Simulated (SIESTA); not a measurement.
Input and output of a relaxation of cell and atoms for Al₃GaN₄ (P-43m, 8 atoms in the cell) (SIESTA).

Computed with SIESTA 5.4.2 with LDA PW92, numerical atomic orbitals DZP, PseudoDojo LDA standard norm-conserving potentials (rewritten from UPF to PSML).

```
Al3GaN4
1.0
    4.40144     0.00000     0.00000
    0.00000     4.40144     0.00000
    0.00000     0.00000     4.40144
Al Ga N
3 1 4
Direct
  0.50000   0.50000   0.00000
  0.00000   0.50000   0.50000
  0.50000   0.00000   0.50000
  0.00000   0.00000   0.00000
  0.74416   0.74416   0.25584
  0.74416   0.25584   0.74416
  0.25584   0.25584   0.25584
  0.25584   0.74416   0.74416
```

Reference input (self-consistent single point, DFT, LDA PW92, numerical atomic orbitals DZP, PseudoDojo LDA standard norm-conserving potentials (rewritten from UPF to PSML)): XC.functional = LDA; XC.authors = PW92; potentials = PseudoDojo LDA standard; PAO.BasisSize = DZP; PAO.EnergyShift = 0.005 Ry; MeshCutoff = 300 Ry; kgrid.MonkhorstPack = 6 6 6; OccupationFunction = FD; ElectronicTemperature = 0.02 eV; MaxSCFIterations = 150; SCF.Mixer.Method = Pulay; SCF.Mixer.Weight = 0.25. This run's input differs from it in these lines:

```diff
@@ -48,2 +48,7 @@
 Diag.ParallelOverK           true
+MD.TypeOfRun                 FIRE
+MD.Steps                     40
+MD.MaxForceTol               0.02 eV/Ang
+MD.VariableCell              true
+MD.MaxStressTol              0.05 GPa
 WriteForces                  true
```

Output (repeated stretches shortened):

```
        iscf     Eharris(eV)        E_KS(eV)     FreeEng(eV)     dDmax    Ef(eV) dHmax(eV)
   scf:    1    -3353.880276    -3395.921811    -3395.921811  1.302301 -5.711631  8.800022
   scf:    2    -3413.469219    -3406.449016    -3406.449016  0.204092 -7.266444  3.054700
   scf:    3    -3408.008014    -3407.627050    -3407.627050  0.092021 -6.924698  0.547409
   scf:    4    -3407.639903    -3407.634279    -3407.634279  0.023217 -6.948349  0.226493
   scf:    5    -3407.636945    -3407.635781    -3407.635781  0.014310 -6.945670  0.037232
   scf:    6    -3407.635957    -3407.635935    -3407.635935  0.004727 -6.940547  0.015237
   scf:    7    -3407.635971    -3407.635959    -3407.635959  0.000903 -6.938333  0.001770
   scf:    8    -3407.635959    -3407.635959    -3407.635959  0.000051 -6.938425  0.000618
SCF Convergence by DM+H criterion
max |DM_out - DM_in|         :     0.0000511994
max |H_out - H_in|      (eV) :     0.0006175469
SCF cycle converged after 8 iterations

Using DM_out to compute the final energy and forces

siesta: E_KS(eV) =            -3407.6360

siesta: E_KS - E_eggbox =     -3407.6360

siesta: Atomic forces (eV/Ang):
     1   -0.000000    0.000000    0.000000
     2    0.000000    0.000000    0.000000
     3   -0.000000   -0.000000    0.000000
     4    0.000000   -0.000000    0.000000
     5   -0.039946   -0.039946    0.039946
     6   -0.039946    0.039946   -0.039946
     7    0.039946    0.039946    0.039946
     8    0.039946   -0.039946   -0.039946
   Tot   -0.000000   -0.000000    0.000000
   Max    0.039946
   Res    0.028246    sqrt( Sum f_i^2 / 3N )
   Max    0.039946    constrained

   [... lines left out ...]
siesta: Pressure (static):        -29.93309007  kBar
siesta: Pressure (total):        -29.93309007  kBar
No target stress found, assuming hydrostatic MD.TargetPressure.
Target stress (kBar)
outcell: Cell volume (Ang**3)        :     83.9636
        iscf     Eharris(eV)        E_KS(eV)     FreeEng(eV)     dDmax    Ef(eV) dHmax(eV)
siesta: Pressure (static):          0.34137979  kBar
siesta: Pressure (total):          0.34137979  kBar
outcell: Cell volume (Ang**3)        :     83.9636
siesta: FreeEng =     -3407.648622
   [... lines left out ...]

mulliken: Qtot =       42.000

Mulliken Atomic Populations:
Atom #   charge [q] valence [e]  Species
     1     0.073439    2.926561  Al
     2     0.073439    2.926561  Al
     3     0.073439    2.926561  Al
     4     1.139092   11.860908  Ga
     5    -0.339852    5.339852  N
     6    -0.339852    5.339852  N
     7    -0.339853    5.339853  N
     8    -0.339853    5.339853  N
 Total    -0.000000
```

The run converged. 

Summary of the result:
| Quantity | Result |
|---|---|
| Free energy E − TS | -3407.6486 eV |
| Top of the valence band (on the code's own zero) | -8.24 eV |
| Gap on the k-point mesh | 3.41 eV |
| Pressure | 0.03 GPa |
| Largest force (vector length) | 0.015 eV/Å |
| Final cell | a = b = c = 4.379 Å, α = β = γ = 90.00° |
| Final volume per atom | 10.50 Å³ |
| Relaxation steps | 8 |

The starting cell comes from a database of computed structures (which also holds hypothetical and non-ambient phases and stackings), without a prior relaxation at this level. Values carry the incompleteness of an atom-centred basis.

Cost on one core of a shared machine: roughly 8 min.
